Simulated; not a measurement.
We look at the formation energy of ZrO2 (P4₂/nmc) from the elements. Reaction: Zr (hcp) + O2 (gas) → ZrO2 (P4₂/nmc). A negative value means that the right-hand side lies lower. The value is per atom of the solid.

ZrO2 (P4₂/nmc), 6 atoms in the cell, k-point mesh 10×10×8 on the run's own vectors.
```yaml
crystal:
  lattice:
    - [3.62081, 0.00000, 0.00000]
    - [0.00000, 3.62081, 0.00000]
    - [0.00000, 0.00000, 5.28417]
  atoms:
    - { symbol: Zr, position: [0.00000, 0.00000, 0.00000] }
    - { symbol: Zr, position: [0.50000, 0.50000, 0.50000] }
    - { symbol: O, position: [0.00000, 0.50000, 0.30749] }
    - { symbol: O, position: [0.00000, 0.50000, 0.80749] }
    - { symbol: O, position: [0.50000, 0.00000, 0.19251] }
    - { symbol: O, position: [0.50000, 0.00000, 0.69251] }
```

Zr (hcp, P6₃/mmc), 2 atoms in the cell, k-point mesh 24×24×12 on the run's own vectors. Conventional cell: a = 3.2309 Å, b = 3.2309 Å, c = 5.1784 Å, α = 90.00°, β = 90.00°, γ = 120.00°.

An isolated O2 molecule (triplet) in a box of 11 × 11 × 13 Å.

Computed with an electronic-structure code (plane waves, PAW), its PAW set soft_1, cutoff 420 eV. The structures are at rest with PBE; other levels are single points on them. HSE06 runs on coarser k-point meshes, mended by the PBE difference between the two meshes. Some cells are metallic or hold partly filled levels, where a hybrid on a coarse mesh is less sure. Neutral cells; Fermi-Dirac smearing of at most 0.10 eV in the solids, energies taken to zero width. The lattices are those relaxed with PBE, so at other levels the solids can be strained, which adds to the spread. A dispersion term (D3(BJ), or D4 for r2SCAN) was computed beside these levels and is taken off wherever the name lacks it. Space groups of crystals are read within 0.01 Å. Static lattices, no vibrational contributions. Cells are local rest points, mostly with their start's symmetry.

Problem. Estimate the value that PBE returns for this input.

Solution. -3.38 eV/atom, for Zr (hcp) + O2 (gas) → ZrO2 (P4₂/nmc).

Problem. What do the other levels give, and how wide is the spread?

Solution. 
```tsv
Functional	value (eV/atom)	less PBE
HSE06	-3.57	-0.19
```

The levels shown span 0.19 eV/atom, from HSE06 (-3.57) to PBE (-3.38).

The program is an electronic-structure code.
